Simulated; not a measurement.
```xyz
9
Lattice="3.4990 0.0000 0.0000 1.7495 3.0303 0.0000 0.0000 0.0000 32.3300" Properties=species:S:1:pos:R:3 pbc="T T T"
Te     1.7495     1.0101     7.4964
Mo     3.4990     2.0202     9.3131
Te     1.7495     1.0101    11.1320
Te     3.4990     2.0202    14.3487
Mo     1.7495     1.0101    16.1650
Te     3.4990     2.0202    17.9813
Te     1.7495     1.0101    21.1981
Mo     3.4990     2.0202    23.0169
Te     1.7495     1.0101    24.8337
```

A single point on MoTe2 with a change (3 layers), its geometry relaxed with PBE-D3(BJ).

Method: Kohn–Sham DFT with the PBE functional, run with PAW and 420 eV plane waves, spin-orbit coupling included. k-mesh 11×11×1 (Γ-centred); smearing 0.05 eV (Fermi–Dirac). The cell is a slab with vacuum along z.

Problem. Predict the valence-band top at Γ, width of the top valence band and band gap.

Solution. 
* **Valence-band top at Γ (three highest Kramers pairs, from the VBM)**: 0.00, -0.10, -0.89 eV
* **Width of the top valence band**: 0.89 eV
* **Band gap**: 0.74 eV

Single points use the geometry relaxed with PBE-D3(BJ). No phonon test of stability was made. The cell was made from MoTe₂ in the 2H-MoS2 type structure (space group P6_3/mmc, No. 194; layered, stacked along the Cartesian z axis) by this change: a free-standing slab of 3 layers (9 atoms, 3 a layer) is cut normal to the stacking axis, with 15 Å of vacuum and the in-plane cell relaxed.
